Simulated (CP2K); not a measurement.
Worked example: self-consistent single point of SrO (Cm, 2 atoms in the cell) in CP2K.

Method: PBE, GPW, DZVP-MOLOPT-PBE-GTH basis, GTH-PBE potentials (POTENTIAL_UZH) (CP2K).

The change in words: lattice scaled by 0.98. Reference geometry:
```xyz
2
Lattice="3.6540 0.0000 0.0000 1.8270 3.1645 0.0000 1.8270 1.0548 2.9835" Properties=species:S:1:pos:R:3 pbc="T T T"
Sr     3.6560     2.1107     1.5069
O     -0.0019    -0.0010    -0.0152
```

Reference input (self-consistent single point, DFT PBE, GPW, DZVP-MOLOPT-PBE-GTH basis, GTH-PBE potentials (POTENTIAL_UZH)): CUTOFF = 500 Ry; REL_CUTOFF = 50 Ry; SMEAR/METHOD = FERMI_DIRAC; ELECTRONIC_TEMPERATURE = 116.05 K; KPOINTS/SCHEME = MACDONALD 8 8 8 0.0625 0.0625 0.0625; XC_FUNCTIONAL = PBE; Sr/BASIS_SET = DZVP-MOLOPT-PBE-GTH-q10; Sr/POTENTIAL = GTH-PBE-q10; O/BASIS_SET = DZVP-MOLOPT-PBE-GTH-q6; O/POTENTIAL = GTH-PBE-q6; METHOD = GPW; EPS_DEFAULT = 1e-11. This run's input differs from it in these lines:

```diff
@@ -63,4 +63,4 @@
     &CELL
-      ABC 3.65402400 3.65402347 3.65402395
-      ALPHA_BETA_GAMMA 59.99999595 59.99999958 59.99999522
+      ABC 3.58094300 3.58094309 3.58094292
+      ALPHA_BETA_GAMMA 60.00001051 60.00000853 60.00001007
       PERIODIC XYZ
@@ -68,4 +68,4 @@
     &COORD
-      Sr       3.65596429     2.11065781     1.50692009
-      O       -0.00194029    -0.00100631    -0.01517109
+      Sr       3.58284398     2.06844468     1.47678167
+      O       -0.00190148    -0.00098618    -0.01486767
     &END COORD
```

The program printed (abridged):

```
 SCF WAVEFUNCTION OPTIMIZATION

  Step     Update method      Time    Convergence         Total energy    Change
     1 NoMix/Diag. 0.20E+00      -     1.13146842       -47.1882460594 -4.72E+01
     2 Broy./Diag. 0.20E+00      -     0.04813045       -44.8222882631  2.37E+00
     3 Broy./Diag. 0.20E+00      -     0.12609106       -45.9737155622 -1.15E+00
     4 Broy./Diag. 0.20E+00      -     0.03714074       -46.9300713602 -9.56E-01
     5 Broy./Diag. 0.20E+00      -     0.07770788       -46.3903616918  5.40E-01
     6 Broy./Diag. 0.20E+00      -     0.01321923       -46.8573242359 -4.67E-01
   [... 9 lines left out ...]
    16 Broy./Diag. 0.20E+00      -     0.00000263       -46.8172522233 -3.22E-06
    17 Broy./Diag. 0.20E+00      -     0.00000013       -46.8172536560 -1.43E-06
    18 Broy./Diag. 0.20E+00      -     0.00000032       -46.8172546087 -9.53E-07
    19 Broy./Diag. 0.20E+00      -     0.00000001       -46.8172547370 -1.28E-07
  *** SCF run converged in    19 steps ***

  Overlap energy of the core charge distribution:               0.00000000000000
  Self energy of the core charge distribution:               -100.60035046061435
  Core Hamiltonian energy:                                     25.04246210992327
  Hartree energy:                                              36.75503167679921
  Exchange-correlation energy:                                 -8.01439806314786
  Electronic entropic energy:                                  -0.00000000000000
  Fermi energy:                                                 0.35046875331268

  Total energy:                                               -46.81725473703972
  Total energy (extrapolated to T->0):                        -46.81725473703972

   [... lines left out ...]

 STRESS| Analytical stress tensor [bar]
 STRESS|                        x                   y                   z
 STRESS|      x        9.99810854465E+04  -8.58401329181E+01   1.00135857422E+02
 STRESS|      y       -8.58401329181E+01   1.00068230703E+05   5.10572410292E+01
 STRESS|      z        1.00135857422E+02   5.10572410292E+01   9.97413158492E+04
 STRESS| 1/3 Trace                                             9.99302106664E+04
```

The run converged in 19 iterations. Against the reference run the free energy goes up by 41.0 meV/atom, the pressure goes from 3.31 to 9.99 GPa, the largest force goes from 0.088 to 0.108 eV/Å and the gap on the mesh goes from 3.396 to 3.335 eV.

The starting cell comes from a database of computed structures (which also holds hypothetical and non-ambient phases and stackings), without a prior relaxation at this level. Its atoms were displaced at random from the sites of space group no. 225. For this run, on top of that: lattice scaled by 0.98. Values carry the incompleteness of an atom-centred basis. With a pressure of about 10 GPa the cell is away from its equilibrium volume at this level.

Cost on one core of a shared machine: roughly 40 s.
